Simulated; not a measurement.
**Planar faults of Ru**

In-plane lattice held at the perfect crystal's; energies per fault against the perfect crystal. Materials are held in the type named, stable or not.

The numbers are results of PBE (plane waves to 420 eV, PAW), not measurements. No spin–orbit coupling; the runs are not spin-polarised.

```
fault                  layers in the cell  energy (mJ/m²)  excess height (Å)
---------------------  ------------------  --------------  -----------------
extrinsic fault in 3C                  10            -390              -0.08
E fault in 2H                          11             940              +0.12
I1 fault in 2H                         12             335              +0.04
I2 fault in 2H                         14             600              +0.08
intrinsic fault in 3C                   8            -555              -0.10
twin boundary in 3C                    12            -230              -0.05
```
